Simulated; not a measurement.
CsCl-type ScRu was calculated with LDA (PAW).

Settings: plane-wave cutoff 520 eV, 18×18×18 k mesh, Fermi–Dirac smearing 0.05 eV, no spin polarisation, scalar-relativistic PAW data made under PBE.

Computed at the level's own relaxed cell.

Problem. Estimate the lattice constant a and bulk modulus B0 that the calculation returns.

Solution. 
* **lattice constant a**: 3.134 Å
* **bulk modulus B0**: 169 GPa

The run finds no gap.

Note: the bulk modulus is −V dP/dV from two relaxed cells at ±2 % in volume; the volume lies 6 % below that of the published cell.

Computed values are for the static lattice.

Cost on a shared machine: very roughly 50 core-seconds.
